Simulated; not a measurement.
The reference is TlBr in the CsCl type structure (space group Pm-3m, No. 221; a = 3.840 Å). Axes: x, y, z lie along the cube axes.

All numbers come from LDA, no spin-orbit coupling.

Perturbation: tensor shear ε_xy = +1.14 % (engineering shear γ = 0.0228); the atoms relax in the strained cell.

### Question
Predict the stress tensor and what it implies for the stiffness.

### Answer
Stress of the strained cell less that of the base (GPa, compression positive):
```
   0.02   -0.31    0.00
  -0.31    0.02    0.00
   0.00    0.00    0.03
```

Then −Δσ/γ with γ = 2ε = 0.0228 gives relaxed-ion elastic constants: C66 ≈ 14 GPa.

Stability against distortions was not tested.
